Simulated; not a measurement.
Consider TiN in the rock salt structure (space group Fm-3m, No. 225; a = 4.2476 Å; relaxed with 0.1 eV smearing). Axes: x, y, z lie along the cube axes.

(Cell as relaxed with PBE.)

Levels (PAW): PBE (420 eV, no spin-orbit coupling); r2SCAN (500 eV, scalar-relativistic without spin-orbit coupling).

Each level relaxes its own structure.

```json
[
 {"base": "volume per atom", "PBE": "9.58 Å³", "r2SCAN": "9.48 Å³"},
 {"base": "lattice parameter a", "PBE": "4.248 Å", "r2SCAN": "4.233 Å"},
 {"base": "band gap", "PBE": "zero", "r2SCAN": "zero"}
]
```

Perturbation: biaxial strain −4.81 %, plane normal [001], relaxed out of plane (Cartesian); in-plane vectors clamped, the third vector and the atoms free.

| quantity | PBE | r2SCAN |
|---|---|---|
| shortest interatomic distance | 2.022 Å | … |
| mean in-plane stress (compression positive) | +42.8 GPa | … |
| out-of-plane strain | +2.25 % | … |
| energy relative to the base (free energy F) | +109 meV/atom | … |

Q: What does r2SCAN give?

A: 
- shortest interatomic distance, r2SCAN: 2.015 Å
- mean in-plane stress (compression positive), r2SCAN: +45.5 GPa
- out-of-plane strain, r2SCAN: +2.24 %
- energy relative to the base (free energy F), r2SCAN: +115 meV/atom

PBE's shortest interatomic distance lies 0.007 Å above r2SCAN's (0.3 %); PBE's in-plane stress lies 2.7 GPa below r2SCAN's; PBE's energy relative to the base lies 5.8 meV/atom below r2SCAN's. Neither level is exact; r2SCAN is the comparison here, not a measurement.

Stability against distortions was not tested. All final runs are without spin polarisation. An odd electron count without spin: TiN.
